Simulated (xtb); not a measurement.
xtb 6.7.1, GFN2-xTB: Hf(NEtMe)2(H)2 (CC[N](C)[HfH2][N](C)CC), 27 atoms. The geometry is a generated start, not checked to be a minimum at this level.

| Property | Result |
|---|---|
| run flags | --grad |
| method | GFN2-xTB |
| --acc | 1 (default) |
| --etemp (K) | 300 (default) |
| basis functions | 60 |
| valence electrons | 56 |

```xyz
27

Hf    -1.1442    -0.0562    -0.9780
N      0.7859    -0.7474    -0.9360
C      0.9883    -1.9037    -0.0756
C      1.1841    -1.0572    -2.2994
C      2.7094    -1.0982    -2.4910
H      2.0575    -2.0984     0.0898
H      0.5496    -2.8226    -0.5108
H      0.5304    -1.7214     0.9013
H      0.7661    -2.0370    -2.6241
H      0.7846    -0.2698    -2.9631
H      3.1423    -1.9429    -1.9618
H      2.9555    -1.1888    -3.5464
H      3.1452    -0.1812    -2.1014
N     -1.3323     0.9270     0.8109
C     -2.7144     1.0076     1.2528
C     -0.4031     0.9858     1.9239
C     -0.2624     2.3908     2.5327
H     -2.9525     1.9902     1.6877
H     -2.9450     0.2487     2.0241
H     -3.3867     0.8541     0.3940
H     -0.7084     0.2874     2.7283
H      0.5814     0.6800     1.5496
H     -1.1879     2.7025     3.0108
H      0.5290     2.3956     3.2784
H     -0.0167     3.1042     1.7488
H     -2.2189    -1.5416    -1.0610
H     -1.4368     1.0923    -2.3844
```

Charge 0 and multiplicity 1 are set for this test and not shown to be the ground state.

One run each on 1 thread. Values of broydamp tried: 0.02, 0.05, 0.1, 0.2, 0.4 (default), 0.6, 0.8, 1.

How does the count of SCC iterations change with broydamp, and where is it least?

Fewest SCC iterations, within one of each other: 0.1 with 20, 0.2 with 19. The count rises to 32 at 0.8. All converge to one solution.

```json
[
 {"broydamp": "0.02", "SCC iterations": "29", "end": "same solution"},
 {"broydamp": "0.05", "SCC iterations": "23", "end": "same solution"},
 {"broydamp": "0.1", "SCC iterations": "20", "end": "same solution"},
 {"broydamp": "0.2", "SCC iterations": "19", "end": "same solution"},
 {"broydamp": "0.4 (default)", "SCC iterations": "21", "end": "same solution"},
 {"broydamp": "0.6", "SCC iterations": "24", "end": "same solution"},
 {"broydamp": "0.8", "SCC iterations": "32", "end": "same solution"},
 {"broydamp": "1", "SCC iterations": "32", "end": "same solution"}
]
```
